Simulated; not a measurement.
Consider a 32-atom cell of Ni(Si,Ge) started in the MnP type structure, site fractions Si 0.125, Ge 0.875, short-range order -0.14 among the nearest mixed sites of the first mixed sublattice (0 is random, a negative value favours unlike neighbours), space group Cm at the end. Its start:

```
CELL_PARAMETERS angstrom
     -5.36937     0.00000    -5.84584
      5.36887     0.00000    -5.84537
      5.36912    -6.89856     0.00024
ATOMIC_POSITIONS crystal
  Ge 0.86394 0.54535 0.12772
  Ge 0.61250 0.80162 0.62500
  Si 0.11998 0.30378 0.62500
  Ge 0.36121 0.04807 0.12228
  Ge 0.38420 0.20143 0.37360
  Ge 0.13585 0.44935 0.87291
  Ge 0.63560 0.95002 0.87640
  Ge 0.88794 0.69727 0.37709
  Ge 0.30093 0.61355 0.37345
  Ge 0.04827 0.86667 0.87268
  Ge 0.55248 0.36200 0.87655
  Ge 0.80059 0.11434 0.37732
  Ge 0.95309 0.13732 0.12409
  Si 0.69395 0.38575 0.62500
  Ge 0.20020 0.88255 0.62500
  Ge 0.45400 0.63641 0.12591
  Ni 0.09141 0.22056 0.38306
  Ni 0.83538 0.46920 0.86690
  Ni 0.33335 0.97862 0.86694
  Ni 0.59348 0.71110 0.38310
  Ni 0.15855 0.53183 0.12139
  Ni 0.90966 0.77964 0.62500
  Ni 0.41063 0.28045 0.62500
  Ni 0.66216 0.02821 0.12861
  Ni 0.96954 0.83972 0.12420
  Ni 0.71814 0.09623 0.62500
  Ni 0.22149 0.58349 0.62500
  Ni 0.47034 0.33892 0.12580
  Ni 0.27879 0.91106 0.37342
  Ni 0.02089 0.17310 0.85483
  Ni 0.53037 0.65948 0.87658
  Ni 0.79107 0.40292 0.39517
```

The mixing enthalpy is taken against the end members in the MnP type type (which need not be the stable form of every end member), relaxed in the same cell and mesh.

Method: PBE (plane waves to 420 eV, PAW). Scalar-relativistic, without spin–orbit coupling; the runs are not spin-polarised. Its k-point mesh 5×5×5, Fermi–Dirac width 0.05 eV.

| end member | weight | volume per atom (Å³) |
|---|---|---|
| NiSi | 0.125 | 12.21 |
| NiGe | 0.875 | 13.74 |

Predict the alloy's volume, bond lengths and mixing enthalpy.


| Item | Result |
|---|---|
| volume per atom | 13.55 Å³ |
| Ge–Ni bonds (within 1.22 times the sum of covalent radii) | 2.439 Å on average, from 2.350 to 2.551 (84) |
| Ni–Si bonds (within 1.22 times the sum of covalent radii) | 2.369 Å on average, from 2.289 to 2.467 (12) |
| mixing enthalpy per site of the mixed sublattice | 8 meV |
| departure of the mean lattice parameter from Vegard's line | under 0.15 %, inside the noise of the relaxations |
